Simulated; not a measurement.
A structure of Pb-slab on GaS (a run towards one local minimum of the spacing) (facing Pb atop S, held by symmetry; layers strained to one cell) off equilibrium:

```
CELL_PARAMETERS angstrom
      3.59134     0.00000     0.00000
     -1.79567     3.11019     0.00000
      0.00000     0.00000    34.13100
ATOMIC_POSITIONS crystal
  S  0.66667 0.33333 0.26369
  Ga 0.33333 0.66667 0.29563
  Ga 0.33333 0.66667 0.36770
  S  0.66667 0.33333 0.39964
  Pb 0.66667 0.33333 0.48460
  Pb 0.00000 0.00000 0.56851
  Pb 0.33333 0.66667 0.65241
  Pb 0.66667 0.33333 0.73631
```

Method: PBE+D3(BJ) (plane waves to 420 eV, PAW). Spin–orbit coupling is left out. Its k-point mesh 15×15×1, Fermi–Dirac width 0.05 eV. A dipole correction is on.

**Question.** What forces act on the atoms (eV/Å, in the order given)?

**Answer.** 
```json
[
 {"atom": "S1", "Fx": "0.000", "Fy": "0.000", "Fz": "-0.005"},
 {"atom": "Ga2", "Fx": "0.000", "Fy": "0.000", "Fz": "0.063"},
 {"atom": "Ga3", "Fx": "0.000", "Fy": "0.000", "Fz": "-0.437"},
 {"atom": "S4", "Fx": "0.000", "Fy": "0.000", "Fz": "-0.273"},
 {"atom": "Pb5", "Fx": "0.000", "Fy": "0.000", "Fz": "0.682"},
 {"atom": "Pb6", "Fx": "0.000", "Fy": "0.000", "Fz": "0.082"},
 {"atom": "Pb7", "Fx": "0.000", "Fy": "0.000", "Fz": "-0.088"},
 {"atom": "Pb8", "Fx": "0.000", "Fy": "0.000", "Fz": "-0.023"}
]
```
